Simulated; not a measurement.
Start of a relaxation of Bi2Te3 on Bi2Te3 on Bi2Te3 (facing atoms over hollows or bridges):

```xyz
15
Lattice="4.3560 0.0000 0.0000 -2.1780 3.7724 0.0000 0.0000 0.0000 46.4000" Properties=species:S:1:pos:R:3 pbc="T T T"
Te     0.0000     2.5149     9.0000
Bi     2.1780     1.2575    10.7000
Te     0.0000     0.0000    12.7000
Bi     0.0000     2.5149    14.7000
Te     2.1780     1.2575    16.4000
Te     0.0000     2.5149    19.5000
Bi     0.0000     0.0000    21.2000
Te     2.1780     1.2575    23.2000
Bi     0.0000     2.5149    25.2000
Te     0.0000     0.0000    26.9000
Te     0.0000     2.5149    30.0000
Bi     2.1780     1.2575    31.7000
Te     0.0000     0.0000    33.7000
Bi     0.0000     2.5149    35.7000
Te     2.1780     1.2575    37.4000
```

The numbers are results of PBE+D3(BJ) (plane waves to 420 eV, PAW), not measurements. No spin–orbit coupling. Its k-point mesh 9×9×1, Fermi–Dirac width 0.01 eV. A dipole correction is on.

Held fixed: the whole cell; free forces relaxed under 0.012 eV/Å.

### Question
What does it relax into, and how much energy is released?

### Answer
The energy falls by 0.100 eV, and the end has space group P3m1, which the start had and the run cannot lower; the largest move of an atom within the cell is 0.216 Å (Te5).

```xyz
15
Lattice="4.3560 0.0000 0.0000 -2.1780 3.7724 0.0000 0.0000 0.0000 46.4000" Properties=species:S:1:pos:R:3 pbc="T T T"
Te     0.0000     2.5149     9.0440
Bi     2.1780     1.2575    10.7812
Te     0.0000     0.0000    12.8278
Bi     0.0000     2.5149    14.8669
Te     2.1780     1.2575    16.6160
Te     0.0000     2.5149    19.4117
Bi     0.0000     0.0000    21.1558
Te     2.1780     1.2575    23.2005
Bi     0.0000     2.5149    25.2404
Te     0.0000     0.0000    26.9895
Te     0.0000     2.5149    29.7857
Bi     2.1780     1.2575    31.5302
Te     0.0000     0.0000    33.5734
Bi     0.0000     2.5149    35.6195
Te     2.1780     1.2575    37.3572
```
